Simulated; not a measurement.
Effect of uniaxial strain ε_xx = +1.08 % on Te

Take Te (space group P3_121, No. 152; a = 4.521 Å, c = 5.955 Å; made of chains) as the base. Axes: x lies along a and z along c of the hexagonal cell.

One thing is altered: the cell is stretched by 1.08 % along x with no lateral relaxation, atoms relaxed at fixed cell.

Computed with PBE (plane waves to 420 eV, PAW, spin-orbit coupling left out), earlier PAW set. Settings: 9×9×6 k-points, 0.05 eV Fermi–Dirac smearing.

```csv
quantity,base,changed,shift
volume per atom,35.14 Å³,35.52 Å³,+0.38 Å³
space group,P3_121 (No. 152),C2 (No. 5),–
shortest interatomic distance,2.889 Å,2.884 Å,-0.005 Å
energy relative to the base (free energy F),0 meV/atom,+0.3 meV/atom,+0.3 meV/atom
band gap (uncertain: the edges found look like a band crossing or inverted bands; the changed cell),0.23 eV,0.25 eV,+0.02 eV
largest internal atomic displacement,–,0.017 Å,–
"stress (xx, yy, zz, yz, xz, xy; compression positive)",–,"(-0.27, -0.07, -0.19, -0.10, 0.00, 0.00) GPa",–
```

Final structure:

```yaml
crystal:
  lattice:
    - [4.56994, 0.00000, 0.00000]
    - [-2.28497, 3.91540, 0.00000]
    - [0.00000, 0.00000, 5.95492]
  atoms:
    - { symbol: Te, position: [0.26447, 0.00000, 0.33333] }
    - { symbol: Te, position: [0.00157, 0.26761, 0.66646] }
    - { symbol: Te, position: [0.73396, 0.73239, 0.00020] }
```

Spin-orbit coupling, missing from the scalar runs, can matter with Te. Whether these cells are dynamically stable was not tested. No dispersion term is included, though the crystal is made of layers, chains or molecules, so its spacings can come out too wide. The zero or small gap of Te can change with the level of theory.

The program is a quantum-chemistry and plane-wave code.
